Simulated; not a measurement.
Given:

End structure of one H2 on a Al slab with (110) faces (48 atoms a cell, 8 planes), at the in-plane lattice given, started with H 4.2 Å from Al-Al-Al-Al:

```
CELL_PARAMETERS angstrom
      8.10000     0.00000     0.00000
      0.00000     8.59135     0.00000
      0.00000     0.00000    31.00000
ATOMIC_POSITIONS crystal
  Al 0.25000 0.16667 0.25806
  Al 0.75000 0.16667 0.25806
  Al 0.25000 0.50000 0.25806
  Al 0.75000 0.50000 0.25806
  Al 0.25000 0.83333 0.25806
  Al 0.75000 0.83333 0.25806
  Al 0.00000 0.00000 0.30425
  Al 0.50000 0.00000 0.30425
  Al 0.00000 0.33333 0.30425
  Al 0.50000 0.33333 0.30425
  Al 0.00000 0.66667 0.30425
  Al 0.50000 0.66667 0.30425
  Al 0.25000 0.16667 0.35044
  Al 0.75000 0.16667 0.35044
  Al 0.25000 0.50000 0.35044
  Al 0.75000 0.50000 0.35044
  Al 0.25000 0.83333 0.35044
  Al 0.75000 0.83333 0.35044
  Al 0.00000 0.99993 0.39706
  Al 0.50001 0.99993 0.39707
  Al 0.00001 0.33330 0.39707
  Al 0.50000 0.33329 0.39707
  Al 0.99997 0.66661 0.39707
  Al 0.50000 0.66661 0.39707
  Al 0.24999 0.16656 0.44527
  Al 0.75000 0.16655 0.44527
  Al 0.24997 0.49992 0.44528
  Al 0.74997 0.49992 0.44529
  Al 0.24999 0.83324 0.44527
  Al 0.74997 0.83321 0.44528
  Al 0.99998 0.99985 0.49131
  Al 0.49998 0.99985 0.49131
  Al 0.99993 0.33319 0.49130
  Al 0.49995 0.33320 0.49131
  Al 0.99996 0.66654 0.49132
  Al 0.49996 0.66653 0.49131
  Al 0.24993 0.16651 0.53935
  Al 0.74993 0.16646 0.53936
  Al 0.24991 0.49987 0.53939
  Al 0.74992 0.49980 0.53941
  Al 0.24997 0.83321 0.53938
  Al 0.74995 0.83314 0.53940
  Al 0.99993 0.99985 0.58195
  Al 0.49997 0.99986 0.58194
  Al 0.99992 0.33309 0.58192
  Al 0.49990 0.33311 0.58194
  Al 0.99999 0.66656 0.58194
  Al 0.49988 0.66651 0.58193
  H  0.24989 0.87725 0.69660
  H  0.24990 0.78988 0.69663
```

Slab: 50 atoms; k 4x4x1, smearing 0.1 eV, dipole-corrected; 18 atoms held, the rest relaxed; no symmetry held; no spin, no spin-orbit, no U, no dispersion correction.

A negative energy means that adsorption releases energy.

**Question.** What work function of the top face does PBE give?

**Answer.** 4.13 eV

**Question.** By how much does the H2 molecule change the work function of the top face from that of the clean slab, at the level PBE?

**Answer.** 0.00 eV: this far from the surface, the molecule leaves it unchanged within the accuracy of the run.
